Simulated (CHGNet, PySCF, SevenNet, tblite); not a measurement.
Antifluorite Na₂S, cohesive energy

Reference value: 2.98 ± 0.03 eV/atom (worked out here from tabulated enthalpies at 298 K, copied from a table, unchecked, brought to a static lattice with a Debye model, atoms in their spin–orbit ground levels; inputs from the CRC Handbook).

| level (code) | value (eV/atom) | cell (Å³/atom) | error (eV/atom) |
|---|---|---|---|
| GFN2-xTB (tblite) | 2.92 | 29.09 | -0.06 |
| CHGNet-r²SCAN | 3.20 | 22.92 | +0.22 |
| SevenNet-l3i5 | 2.87 | 23.67 | -0.11 |
| PBE (PySCF) | 2.80 ± 0.04 | 23.88 | -0.18 |

A ± on a computed value is a rough bar: the spread of its extrapolation, a floor set from checks against published values, or a statistical error. GFN2-xTB: the free atoms are run in the same model without spin. GFN2-xTB: the method was fitted mainly to molecules. GFN2-xTB: the run uses a supercell at the zone centre in place of a k mesh. CHGNet-r²SCAN, SevenNet-l3i5: free atoms can lie outside what these potentials were trained on. Each level is taken at its own relaxed cell.

Machine-learned potentials (CHGNet-r²SCAN, SevenNet-l3i5) are trained on DFT data: a solid inside that data is no test of them.

Differences are worked out from the printed values.
